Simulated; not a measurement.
**By hand: energy of the reaction between neutral defects in ZnO (wurtzite, P6₃mc)**

Consider the energy of the reaction between neutral defects in ZnO (wurtzite, P6₃mc). Reaction: 71 ZnO (wurtzite) → cell A + cell B. Negative: the products are lower in energy.

A: a supercell of 72 sites of ZnO (wurtzite, P6₃mc) with one empty Zn site amid 4 O; partly filled levels (a metallic host or states in the gap) with PBE; spin state with PBE: parallel moments, net moment 1.5 μB a cell.

B: a supercell of 72 sites of ZnO (wurtzite, P6₃mc) with one empty O site amid 4 Zn; spin state with PBE: run without spin.

Setting: static, neutral cells (PAW) whose structures rest at the PBE level. The program runs with its PAW set soft_1. Other levels take these structures. The lattices are those relaxed with PBE, so at other levels the solids can be strained, which adds to the spread. Larger cells are relaxed from a start prepared with the learned potential CHGNet, on a coarser mesh till forces fall under 0.03 eV/Å, which some starts already meet. A dispersion term (D3(BJ), or D4 for r2SCAN) was computed beside these levels and is taken off wherever the name lacks it. Space groups of crystals are read within 0.01 Å. No search over spin orders was made beyond those shown. Cell B has symmetry P3m1 within 0.02 Å and got no random move, so less symmetric positions, which may lie lower, weren't tried. The state moves with the level: A has a net moment of 1.7 μB with r2SCAN and 1.5 μB with PBE.

Total energies of the cells in eV, at zero smearing width. They compare only within one column; the weights balance every element.

```
cell            atoms  weight         r2SCAN     PBE+D3(BJ)
--------------  -----  ------  -------------  -------------
A: ZnO:V_Zn        71      +1  -136885.08298  -136617.28347
B: ZnO:V_O         71      +1  -139646.44534  -139373.37787
ZnO (wurtzite)     72  −71/36  -140216.84923  -139942.23705
```

r2SCAN: (-136885.08298) + (-139646.44534) − 71/36 × (-140216.84923) = 7.258 eV.

PBE+D3(BJ): (-136617.28347) + (-139373.37787) − 71/36 × (-139942.23705) = 6.528 eV.

What follows from the r2SCAN value: Per mole of the reaction as written, 7.258 eV × 96.485 = 700.3 kJ.
